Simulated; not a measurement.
Functionals compared on the (10-10) surface of rhombohedral LaAlO3 in its 1x1 cell (cut with top plane 2 O, bottom plane 2 O), outermost plane spacing 0.60 Å in the ideal cut (in the relaxation 4 La–O bonds broke), in the program (plane waves, PAW). The structure was relaxed with PBE; the other rows are single points on it, each with its references at the same level. Cutoff 420 eV (500 eV for r2SCAN).

Model: 80-atom slab, Al16La16O48, 12.1 Å thick at the start, 5x2x1 mesh, Fermi-Dirac 0.025 eV, dipole correction, all atoms relaxed; symmetry of the start imposed; no spin, no spin-orbit, no U. These notes are the PBE run's.

| functional | surface energy (J/m²) | ionisation potential (eV) | rough cost of the single point |
|---|---|---|---|
| PBE | 1.25 | 6.25 | – |
| LDA | 1.75 | 6.59 | roughly 8 core-minutes |
| PBEsol | … | … | around 10 core-minutes (rough) |
| RPBE | 0.99 | 6.11 | very roughly 9 core-minutes |
| r2SCAN | 1.57 | 6.54 | around 14 core-minutes (rough) |

Q: Some entries are withheld; supply them.

A: 
- PBEsol, surface energy (J/m²): 1.52
- PBEsol, ionisation potential (eV): 6.30

The program is a first-principles code.
